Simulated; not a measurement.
TaS2 under a change: x(P) = 0.375, 12 atoms, Pm

Start from TaS2 (space group R3m, No. 160; a = 3.3154 Å, c = 34.8700 Å (hexagonal axes); a cell from a computed database, its experimental status unchecked; layered, stacked along the Cartesian z axis).

The other end (x = 1) is TaP₂ (space group R3m, No. 160; a hypothetical phase, not in the database extracts checked; layered, stacked along the Cartesian z axis): 14.95 Å³/atom, gap zero; this end may not be an ambient phase.

It is then changed as follows: P replaces 37.5 % of the S, ordered in a cell of 12 atoms (starting symmetry Pm) and fully relaxed.

Method: Kohn–Sham DFT with the PBE-D3(BJ) functional, run with PAW and 420 eV plane waves, without spin-orbit coupling, earlier PAW set. Settings: 8×14×5 k-points, 0.05 eV Fermi–Dirac smearing, for the changed cell.

The volume per atom drops by 0.44 Å³ to 18.00 Å³ and the density goes up by 0.157 g/cm³, from 7.36 g/cm³ to 7.51 g/cm³. The band gap stays zero and the mixing energy amounts to +0.01 eV/atom (to 0.01 eV only: unlike meshes or grids) (against an end that may be hypothetical).

These are small ordered cells, not random alloys; other orderings at the same x differ. Stability against distortions was not tested. The final runs are not spin-polarised. An odd electron count without spin: Ta4P3S5. TaS2 and TaP2 have a high density of states at the Fermi level and may be magnetic at this level.
